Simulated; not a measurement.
Adsorption energy and surface dipole of H2 on the 1x1 (100) surface of beta Ga2O3 (cut with top plane Ga + 2 O), one in a 2x1 cell, started at the site 'hollow Ga-O-O over Ga at depth 3.2 Å', worked from the runs' numbers; total energies count from the potentials' own zero.

Host crystal: beta Ga2O3, with a band gap (PBE, scalar-relativistic without spin-orbit coupling).

Level of theory: PBE with D3(BJ) dispersion (plane waves to 420 eV, PAW).

Slab: 42 atoms, 10.2 Å thick at the start under the adsorbate (thin: gaps and levels are the slab's own); k 3x4x1, smearing 0.01 eV, dipole-corrected; 20 atoms held, the rest relaxed; no symmetry held; no spin, no spin-orbit, no U. At the end no host atom lies within bonding distance. In D3-corrected PBE it is, or lies within 0.03 eV of, the lowest of the starts that converged.

```
quantity                                                            value
----------------------------------------------------------  -------------
slab with the adsorbate                                     -74196.540 eV
clean slab, same cell and mesh                              -74164.705 eV
reference, H2(g)                                               -31.747 eV
area of the cell                                                 36.24 Å²
change of the step from the bottom to the top vacuum level      -0.208 eV
```

### Question
What is the adsorption energy against this reference?

### Answer
E(slab + adsorbate) − E(slab) − E(reference) = -0.09 eV, so in this state the adsorbate is more stable than in the reference, at a coverage of 2.76 a nm².

### Question
What dipole does adsorption add to the slab along the outward normal (Helmholtz relation, ε₀ = 0.005526 e/(V·Å))?

### Answer
p = −ε₀·A·ΔV = 0.042 e·Å = 0.20 D; its positive end points to the vacuum, which lowers the vacuum level.
